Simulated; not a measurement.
Short convergence ladders for a (111) slab of PtAl2 (cut from a parent of space group no. 225; 9 atoms in the cell)

```
CELL_PARAMETERS angstrom
      4.19154     0.00000     0.00000
      2.09577     3.62998     0.00000
      0.00000     0.00000    22.55599
ATOMIC_POSITIONS crystal
  Al 0.66667 0.66667 0.31034
  Al 0.33333 0.33333 0.38620
  Al 0.00000 0.00000 0.46207
  Al 0.66667 0.66667 0.53793
  Al 0.33333 0.33333 0.61380
  Al 0.00000 0.00000 0.68966
  Pt 0.00000 0.00000 0.34827
  Pt 0.33333 0.33333 0.50000
  Pt 0.66667 0.66667 0.65173
```

Base method: PBE (plane waves, PAW).

Base settings: basis.ecutwfc = 30.9 Ry; kpoints.mp_grid.grid = 8 8 1; hamiltonian.xc = pbe; hamiltonian.pseudopotentials = {kind: paw} (the program's default PAW files); scf.occupations.method = gaussian; scf.occupations.width = 0.0073 Ry.

The count of work is k-points × plane waves × bands × iterations; it is no time. 

**The k-point mesh**

Only quantities that move along the ladder and can be compared are tabulated.

```csv
kpoints.mp_grid.grid,free energy less the last step's (meV/atom),largest difference of a force vector from the last step's (eV/Å),count of work / last
2 2 1,-42.73,0.604,0.056
3 3 1,-44.71,0.359,0.069
4 4 1,6.74,0.318,0.082
5 5 1,13.90,0.083,0.10
6 6 1,-2.10,0.100,0.12
7 7 1,2.07,0.038,0.14
8 8 1,4.59,0.079,0.18
9 9 1,-2.25,0.043,0.21
11 11 1,0.08,0.016,0.29
12 12 1,0.18,0.016,0.34
15 15 1,0.94,0.016,0.48
17 17 1,-0.18,0.011,0.59
20 20 1,0.02,0.011,0.79
23 23 1,0.00,0.000,1.0
```

Coarsest kpoints.mp_grid.grid that holds the free energy within 0.5 meV/atom of the last step, with all finer ones: 17 17 1; the step before is off by 0.94 meV/atom.

Coarsest kpoints.mp_grid.grid that holds the forces within 0.02 eV/Å: not settled: the last two steps still differ by 0.011 eV/Å, over half the tolerance, so the ladder does not show it.

**The depth of the slab**

On a (111) slab of PtAl2 (cut from a parent of space group no. 225; 3 atoms in the cell), and deeper slabs.

Surface energy = (E_slab − N e_bulk)/2A, with e_bulk from the bulk crystal on its finest mesh (220 k-points); errors per atom of slab and bulk, whose meshes differ, grow with N.

The mesh stays at the base's, so the ladder's end is converged at best in this setting alone.

Only quantities that move along the ladder and can be compared are tabulated.

| atoms | unrelaxed surface energy (J/m²) | count of work / last |
|---|---|---|
| 3 | 1.206 | 0.053 |
| 6 | 1.255 | 0.14 |
| 9 | 1.249 | 0.21 |
| 12 | 1.244 | 0.33 |
| 15 | 1.250 | 0.46 |
| 18 | 1.246 | 0.62 |
| 21 | 1.248 | 0.80 |
| 24 | 1.260 | 1.0 |

Smallest size that holds the unrelaxed surface energy within 0.05 J/m² of the last step, with all finer ones: 6, at 0.14 of the last step's count of work; the step before is off by 0.054 J/m².

On the base run: the starting cell has typed, rounded lattice constants, without a prior relaxation at this level. The slab is cut from that crystal, and its faces are unrelaxed. Its lattice was rescaled by up to half a per cent. Spin polarisation is off.

Keys are those of the program.
